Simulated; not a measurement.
Start from Fe2Si (space group P-3m1, No. 164; a = 3.9262 Å, c = 4.8341 Å; ferromagnetic; a cell from a computed database, its experimental status unchecked).

(Cell as relaxed with PBE.)

Levels (PAW, earlier PAW set): PBE (420 eV, no SOC); r2SCAN (500 eV, without spin-orbit coupling).

Each level relaxes its own structure.

```csv
base,PBE,r2SCAN
volume per atom,10.76 Å³,10.62 Å³
lattice parameter a,3.926 Å,3.906 Å
band gap,zero,zero
largest site moment,2.56 μB,2.77 μB
```

One thing is altered: cell and atoms relaxed at a pressure of 9 GPa.

```csv
quantity,PBE,r2SCAN
largest site moment,2.52 μB,[?]
volume per atom,10.38 Å³,[?]
magnetic state,ferromagnetic,[?]
```

### Question
Given the PBE results, estimate those of r2SCAN.

### Answer

- largest site moment, r2SCAN: 2.75 μB
- volume per atom, r2SCAN: 10.21 Å³
- magnetic state, r2SCAN: ferromagnetic

PBE's largest site moment lies 0.23 μB below r2SCAN's; PBE's volume per atom lies 0.178 Å³ above r2SCAN's (1.7 %); the two agree on the magnetic state. Neither level is exact; r2SCAN is the comparison here, not a measurement.

Other magnetic orders, which the real material may have, were not ruled out. Load acts through the strain it causes; cell and atoms are relaxed under it. No phonon test of stability was made. No other phases were tried under pressure. Seeded moments were not kept for the base.
